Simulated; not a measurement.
Relaxation of cell and atoms of Fe₂O₃ (R-3c, 10 atoms in the cell) at several settings

```
Fe2O3
1.0
    2.56785     1.48255     4.63092
   -2.56785     1.48255     4.63092
    0.00000    -2.96509     4.63092
Fe O
4 6
Cartesian
  0.00000   0.00000  11.87581
  0.00000   0.00000   2.01695
  0.00000   0.00000   8.96333
  0.00000   0.00000   4.92943
 -0.78422   1.60678   5.78865
  0.78422  -1.60678   8.10411
 -0.99941  -1.48255   5.78865
  0.99941   1.48255   8.10411
  1.78363  -0.12424   5.78865
 -1.78363   0.12424   8.10411
```
Moments meant for the start (each program seeds them in its own way; μB, in the order of the atoms Fe Fe Fe Fe O O O O O O): 4.0 4.0 4.0 4.0 0.0 0.0 0.0 0.0 0.0 0.0.

Base: PBE, PAW files. Its settings: basis.ecutwfc = 420 eV; kpoints.mp_grid.grid = 4 4 4; hamiltonian.xc = pbe; hamiltonian.pseudopotentials = {kind: paw} (the program's default PAW files); magnetization.spin_polarized = true; scf.occupations.method = gaussian; scf.occupations.width = 0.05 eV. Starting volume 10.58 Å³ per atom.

Each line gives the change from the base single point and the result:

- relax: default → cell and atoms: pressure 0.00 GPa; largest force (vector length) 0.002 eV/Å; final cell a = 5.2189 Å, b = 5.2189 Å, c = 5.2189 Å, α = 54.47°, β = 54.47°, γ = 54.47°; final volume per atom 8.76 Å³; relaxation steps 13; free energy against the base single point -124.9 meV/atom.
- hamiltonian.dispersion: default → d3bj; relax: default → cell and atoms [DFT, PBE-D3BJ, plane waves, PAW files]: pressure -0.01 GPa; final cell a = b = c = 5.196 Å, α = β = γ = 54.44°; final volume per atom 8.63 Å³; relaxation steps 14.

The starting cell comes from a database of computed structures (which also holds hypothetical and non-ambient phases and stackings), without a prior relaxation at this level. Its lattice was rescaled by a random factor within 2.5 % of one. All runs are ferromagnetic, whereas real hematite is a high-spin antiferromagnet. The base single point is high-spin (16.3 μB per cell), but both relaxations ended in a low-spin state (4.0 μB per cell). The small final volumes belong to that state and are not hematite's, and the energy against the base single point includes the change of spin state. Other magnetic orders were not searched systematically. The program warned that, by what it read of turns of the moments, another magnetic order lies lower. The program's pressure includes its estimate of the finite-basis (Pulay) stress.

Left out of this page: 1 run of the series outside the window shown, repeating another row's setting, or not comparable.

Keys are those of the program.
